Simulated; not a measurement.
A structure of (Al,Ga)N alloy cell Al7GaN8 (wurtzite start) off equilibrium:

```xyz
16
Lattice="6.2794 0.0000 0.0000 0.0000 5.4380 0.0000 0.0000 0.0000 5.0450" Properties=species:S:1:pos:R:3 pbc="T T T"
Al     0.0000     1.8142    -0.0072
Al     3.1397     1.8019    -0.0108
Al     1.5602     4.5365    -0.0089
Al     4.7192     4.5365    -0.0089
Al     1.5599     0.9079     2.5161
Al     4.7195     0.9079     2.5161
Ga     3.1397     3.6274     2.5096
Al     0.0000     3.6208     2.5165
N      0.0000     1.8205     1.9038
N      3.1397     1.7638     1.8938
N      1.5306     4.5518     1.8941
N      4.7488     4.5518     1.8941
N      1.5674     0.9080     4.4237
N      4.7119     0.9080     4.4237
N      3.1397     3.6254     4.4761
N      0.0000     3.6221     4.4237
```

The numbers are results of PBE (plane waves to 420 eV, PAW), not measurements. Spin–orbit coupling is left out. Its k-point mesh 3×4×4, Fermi–Dirac width 0.01 eV.

Question: What forces act on the atoms (eV/Å, in the order given), and what is the pressure?

Answer: 
| atom | Fx | Fy | Fz |
|---|---|---|---|
| Al1 | 0.000 | 0.015 | -0.123 |
| Al2 | 0.000 | 0.004 | -0.079 |
| Al3 | 0.019 | -0.013 | -0.106 |
| Al4 | -0.019 | -0.013 | -0.106 |
| Al5 | 0.002 | 0.001 | -0.102 |
| Al6 | -0.002 | 0.001 | -0.102 |
| Ga7 | 0.000 | -0.037 | 0.012 |
| Al8 | 0.000 | 0.035 | -0.082 |
| N9 | 0.000 | -0.024 | 0.086 |
| N10 | 0.000 | -0.070 | 0.058 |
| N11 | -0.074 | 0.047 | 0.032 |
| N12 | 0.074 | 0.047 | 0.032 |
| N13 | -0.024 | -0.006 | 0.083 |
| N14 | 0.024 | -0.006 | 0.083 |
| N15 | 0.000 | 0.010 | 0.240 |
| N16 | 0.000 | 0.011 | 0.074 |

Pressure: 0.29 GPa.
